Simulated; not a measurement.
Input:

```yaml
crystal:
  lattice:
    - [0.00000, 3.01468, 3.10192]
    - [3.01468, 0.00000, 3.10192]
    - [3.01468, 3.01468, 0.00000]
  atoms:
    - { symbol: Zn, position: [0.50000, 0.50000, 0.50000] }
    - { symbol: Te, position: [0.25000, 0.25000, 0.25000] }
```

These are r2SCAN with spin-orbit coupling, rigid bands (plane waves, PAW) values and carry that method's errors. Condition of this run: biaxial stress xx = yy = 1 GPa (compression positive) (the target of the relaxation). Geometry: cell and atoms relaxed with r2SCAN, then loaded as said.

### Question
What conductivity effective mass do dilute electrons have at 300 K?

### Answer
0.120 mₑ.

### Question
What conductivity effective mass do dilute holes have at 300 K?

### Answer
0.40 (x), 0.40 (y), 0.54 (z) mₑ.

### Question
And the band gap?

### Answer
1.54 eV at this level; semilocal functionals usually fall short of the measured gap.

Rigid bands, one relaxation time for all states, no polarons.
